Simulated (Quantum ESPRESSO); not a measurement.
Worked example: self-consistent single point of AlNi (Pm-3m, 2 atoms in the cell) in Quantum ESPRESSO

Method: PBE, PseudoDojo standard norm-conserving (PBE) pseudopotentials (plane waves; Quantum ESPRESSO 7.5).

Input as run:

```fortran
&control
    calculation = 'scf',
    prefix = 'pwscf',
    outdir = './work',
    pseudo_dir = './',
    verbosity = 'high',
    tprnfor = .true.,
    tstress = .true.,
/
&system
    ibrav = 0,
    nat = 2,
    ntyp = 2,
    ecutwfc = 100,
    occupations = 'smearing',
    smearing = 'gauss',
    degauss = 0.0099958,
/
&electrons
    conv_thr = 1.0d-10,
    mixing_beta = 0.7,
/
ATOMIC_SPECIES
Al    26.9815  Al.upf
Ni    58.6934  Ni.upf
ATOMIC_POSITIONS angstrom
Al    1.4298550000    1.4298550000    1.4298550000
Ni    0.0000000000    0.0000000000    0.0000000000
K_POINTS automatic
15 15 15  0 0 0
CELL_PARAMETERS angstrom
   2.8597100000     0.0000000000     0.0000000000
   0.0000000000     2.8597100000     0.0000000000
   0.0000000000     0.0000000000     2.8597100000
```

Output, abridged:

```
     Message from routine setup:
     using ibrav=0 with symmetry is DISCOURAGED, use correct ibrav instead
     G-vector sticks info
     --------------------
     sticks:   dense  smooth     PW     G-vecs:    dense   smooth      PW
     Sum         933     933    277                21247    21247    3431

     bravais-lattice index     =            0
     lattice parameter (alat)  =       5.4041  a.u.
     unit-cell volume          =     157.8202 (a.u.)^3
     number of atoms/cell      =            2
     number of atomic types    =            2
     number of electrons       =        21.00
     number of Kohn-Sham states=           15
     kinetic-energy cutoff     =     100.0000  Ry
     charge density cutoff     =     400.0000  Ry
     scf convergence threshold =      1.0E-10
     mixing beta               =       0.7000
     number of iterations used =            8  plain     mixing
     Exchange-correlation= PBE
                           (   1   4   3   4   0   0   0)

     crystal axes: (cart. coord. in units of alat)
               a(1) = (   1.000000   0.000000   0.000000 )
               a(2) = (   0.000000   1.000000   0.000000 )
               a(3) = (   0.000000   0.000000   1.000000 )

     reciprocal axes: (cart. coord. in units 2 pi/alat)
               b(1) = (  1.000000  0.000000  0.000000 )
               b(2) = (  0.000000  1.000000  0.000000 )
               b(3) = (  0.000000  0.000000  1.000000 )

     ./Al.upf
     Pseudo is Norm-conserving + core correction, Zval =  3.0
     Using radial grid of 1876 points,  6 beta functions with:

     ./Ni.upf
     Pseudo is Norm-conserving + core correction, Zval = 18.0
     Using radial grid of 1372 points,  6 beta functions with:

     atomic species   valence    mass     pseudopotential
     Al                3.00    26.98150     Al( 1.00)
     Ni               18.00    58.69340     Ni( 1.00)

     48 Sym. Ops., with inversion, found

   Cartesian axes

     site n.     atom                  positions (alat units)
         1        Al     tau(   1) = (   0.5000000   0.5000000   0.5000000  )
         2        Ni     tau(   2) = (   0.0000000   0.0000000   0.0000000  )

   Crystallographic axes

     site n.     atom                  positions (cryst. coord.)
         1        Al     tau(   1) = (  0.5000000  0.5000000  0.5000000  )
         2        Ni     tau(   2) = (  0.0000000  0.0000000  0.0000000  )

     number of k points=   120  Gaussian smearing, width (Ry)=  0.0100
                       cart. coord. in units 2pi/alat
        k(    1) = (   0.0000000   0.0000000   0.0000000), wk =   0.0005926
        k(    2) = (   0.0000000   0.0000000   0.0666667), wk =   0.0035556
        k(    3) = (   0.0000000   0.0000000   0.1333333), wk =   0.0035556
   [... 117 lines left out ...]

     Dense  grid:    21247 G-vectors     FFT dimensions: (  36,  36,  36)

     Initial potential from superposition of free atoms

     starting charge      20.9973, renormalised to      21.0000

     Self-consistent Calculation

     iteration #  1     ecut=   100.00 Ry     beta= 0.70
     Davidson diagonalization with overlap

---- Real-time Memory Report at c_bands before calling an iterative solver
           126 MiB given to the printing process from OS
            92 MiB allocation reported by mallinfo(arena+hblkhd)
------------------
     ethr =  1.00E-02,  avg # of iterations =  3.8

     Threshold (ethr) on eigenvalues was too large:
     Diagonalizing with lowered threshold

     Davidson diagonalization with overlap

---- Real-time Memory Report at c_bands before calling an iterative solver
           128 MiB given to the printing process from OS
            93 MiB allocation reported by mallinfo(arena+hblkhd)
------------------
     ethr =  8.52E-04,  avg # of iterations =  1.0

     total energy              =    -340.20559723 Ry
     estimated scf accuracy    <       0.17456788 Ry

     iteration #  2     ecut=   100.00 Ry     beta= 0.70
     Davidson diagonalization with overlap

---- Real-time Memory Report at c_bands before calling an iterative solver
           131 MiB given to the printing process from OS
            98 MiB allocation reported by mallinfo(arena+hblkhd)
------------------
     ethr =  8.31E-04,  avg # of iterations =  2.3

     total energy              =    -340.07034160 Ry
     estimated scf accuracy    <       1.81452839 Ry

     iteration #  3     ecut=   100.00 Ry     beta= 0.70
     Davidson diagonalization with overlap

---- Real-time Memory Report at c_bands before calling an iterative solver
           133 MiB given to the printing process from OS
            99 MiB allocation reported by mallinfo(arena+hblkhd)
------------------
     ethr =  8.31E-04,  avg # of iterations =  2.1

     total energy              =    -340.31117783 Ry
     estimated scf accuracy    <       0.00266689 Ry

   [... 5 blocks of this kind left out ...]

     iteration #  9     ecut=   100.00 Ry     beta= 0.70
     Davidson diagonalization with overlap

---- Real-time Memory Report at c_bands before calling an iterative solver
           136 MiB given to the printing process from OS
           103 MiB allocation reported by mallinfo(arena+hblkhd)
------------------
     ethr =  5.87E-10,  avg # of iterations =  2.2

     total energy              =    -340.31194819 Ry
     estimated scf accuracy    <       0.00000003 Ry

     iteration # 10     ecut=   100.00 Ry     beta= 0.70
     Davidson diagonalization with overlap

---- Real-time Memory Report at c_bands before calling an iterative solver
           136 MiB given to the printing process from OS
           103 MiB allocation reported by mallinfo(arena+hblkhd)
------------------
     ethr =  1.64E-10,  avg # of iterations =  1.9

     End of self-consistent calculation

          k = 0.0000 0.0000 0.0000 (  2601 PWs)   bands (ev):

   -88.8553 -49.2336 -49.2336 -49.2336   3.2263  11.2100  11.2100  12.9680
    12.9680  12.9680  20.1241  20.1241  20.1241  22.7404  22.7404

     occupation numbers
     1.0000   1.0000   1.0000   1.0000   1.0000   1.0000   1.0000   1.0000
     1.0000   1.0000   0.0000   0.0000   0.0000   0.0000   0.0000

          k = 0.0000 0.0000 0.0667 (  2653 PWs)   bands (ev):

   -88.8552 -49.2346 -49.2335 -49.2335   3.3095  11.2041  11.2300  12.9309
    12.9309  12.9719  19.2336  20.2344  20.2344  22.7437  23.5514

     occupation numbers
     1.0000   1.0000   1.0000   1.0000   1.0000   1.0000   1.0000   1.0000
     1.0000   1.0000   0.0000   0.0000   0.0000   0.0000   0.0000

   [... 118 blocks of this kind left out ...]

     the Fermi energy is    14.5600 ev

!    total energy              =    -340.31194820 Ry
     estimated scf accuracy    <          8.5E-11 Ry
     smearing contrib. (-TS)   =      -0.00063375 Ry
     internal energy E=F+TS    =    -340.31131444 Ry

     The total energy is F=E-TS. E is the sum of the following terms:
     one-electron contribution =    -231.32723120 Ry
     hartree contribution      =     127.09293221 Ry
     xc contribution           =     -45.21542515 Ry
     ewald contribution        =    -190.86159031 Ry

     convergence has been achieved in  10 iterations

     Forces acting on atoms (cartesian axes, Ry/au):

     atom    1 type  1   force =     0.00000000    0.00000000    0.00000000
     atom    2 type  2   force =     0.00000000    0.00000000    0.00000000

     Total force =     0.000000     Total SCF correction =     0.000000

          total   stress  (Ry/bohr**3)                   (kbar)     P=       58.60
   0.00039835   0.00000000   0.00000000           58.60        0.00        0.00
   0.00000000   0.00039835   0.00000000            0.00       58.60        0.00
   0.00000000   0.00000000   0.00039835            0.00        0.00       58.60

   JOB DONE.
```

The run converged in 10 iterations.

The starting cell comes from a database of computed structures (which also holds hypothetical and non-ambient phases and stackings), without a prior relaxation at this level. Spin polarisation is off. With a pressure of about 6 GPa the cell is away from its equilibrium volume at this level.

Cost on one core of a shared machine: roughly 30 s.
